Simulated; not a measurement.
```yaml
crystal:
  lattice:
    - [8.52988, -0.00018, 0.00061]
    - [-4.26509, 7.38736, 0.00000]
    - [0.00100, 0.00058, 13.90596]
  atoms:
    - { symbol: Cd, position: [0.15817, 0.32908, 0.00737] }
    - { symbol: Cd, position: [0.16636, 0.33318, 0.48982] }
    - { symbol: Cd, position: [0.15817, 0.82908, 0.00737] }
    - { symbol: Cd, position: [0.16636, 0.83318, 0.48982] }
    - { symbol: Cd, position: [0.67506, 0.33753, 0.00572] }
    - { symbol: Cd, position: [0.66694, 0.33347, 0.49185] }
    - { symbol: Cd, position: [0.67506, 0.83753, 0.00572] }
    - { symbol: Cd, position: [0.66694, 0.83347, 0.49185] }
    - { symbol: Cd, position: [0.33414, 0.16707, 0.24778] }
    - { symbol: Cd, position: [0.33320, 0.16660, 0.75020] }
    - { symbol: Cd, position: [0.33414, 0.66707, 0.24778] }
    - { symbol: Cd, position: [0.33320, 0.66660, 0.75020] }
    - { symbol: Cd, position: [0.83261, 0.16631, 0.24953] }
    - { symbol: Cd, position: [0.83340, 0.16670, 0.75821] }
    - { symbol: Cd, position: [0.83261, 0.66631, 0.24953] }
    - { symbol: Cd, position: [0.83340, 0.66670, 0.75821] }
    - { symbol: S, position: [0.16544, 0.33272, 0.19213] }
    - { symbol: Se, position: [0.16372, 0.33186, 0.68268] }
    - { symbol: S, position: [0.16544, 0.83272, 0.19213] }
    - { symbol: Se, position: [0.16372, 0.83186, 0.68268] }
    - { symbol: S, position: [0.66815, 0.33408, 0.19061] }
    - { symbol: Se, position: [0.66957, 0.33479, 0.68525] }
    - { symbol: S, position: [0.66815, 0.83408, 0.19061] }
    - { symbol: Se, position: [0.66957, 0.83479, 0.68525] }
    - { symbol: S, position: [0.33426, 0.16713, 0.43310] }
    - { symbol: Se, position: [0.33406, 0.16703, 0.94210] }
    - { symbol: S, position: [0.33426, 0.66713, 0.43310] }
    - { symbol: Se, position: [0.33406, 0.66703, 0.94210] }
    - { symbol: S, position: [0.83241, 0.16621, 0.43406] }
    - { symbol: S, position: [0.83251, 0.16626, 0.94358] }
    - { symbol: S, position: [0.83241, 0.66621, 0.43406] }
    - { symbol: S, position: [0.83251, 0.66626, 0.94358] }
```

The mixing enthalpy is taken against the end members in the wurtzite type, relaxed in the same cell and mesh.

Calculation: PBE (plane waves to 420 eV, PAW). No spin–orbit coupling; PBE gaps are too small against experiment. Its k-point mesh 4×4×2, Fermi–Dirac width 0.01 eV.

Q: Give the composition and order of this alloy cell, and its volume, bond lengths, mixing enthalpy and gap.

A: A 32-atom cell of Cd(S,Se) started in the wurtzite structure, site fractions S 0.625, Se 0.375, short-range order +0.29 among the nearest mixed sites (0 is random, a negative value favours unlike neighbours), space group Pm at the end.
The volume per atom is 27.38 Å³. The Cd–S bonds (within 1.22 times the sum of covalent radii) is 2.582 Å on average, from 2.564 to 2.592 (40). The Cd–Se bonds (within 1.22 times the sum of covalent radii) comes out as 2.660 Å on average, from 2.644 to 2.689 (24) and the mixing enthalpy per site of the mixed sublattice is 13 meV. The departure of the mean lattice parameter from Vegard's line is under 0.15 %, inside the noise of the relaxations. The PBE gap over the mesh and listed points off it is 0.71 eV. The gap bowing from this cell (PBE) is 0.8 eV.
